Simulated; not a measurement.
Consider Li₂Se in the anti-fluorite structure (space group Fm-3m, No. 225; a = 5.945 Å). Axes: x, y, z lie along the cube axes.

All numbers come from plane-wave PAW DFT at the PBEsol level (unnamed code 420 eV), without spin-orbit coupling.

Now apply this change: every lattice vector is stretched by 1.50 %, atoms relaxed at fixed cell.

Problem. Predict the stress tensor and what it implies for the stiffness.

Solution. Stress of the strained cell less that of the base (GPa, compression positive):
```
  -1.44    0.00    0.00
   0.00   -1.44    0.00
   0.00    0.00   -1.44
```

Then B = −ΔP/(ΔV/V₀) with ΔV/V₀ = 0.0457 gives secant stiffness values (nonlinear terms included at this strain): B ≈ 32 GPa.

No phonon test of stability was made.
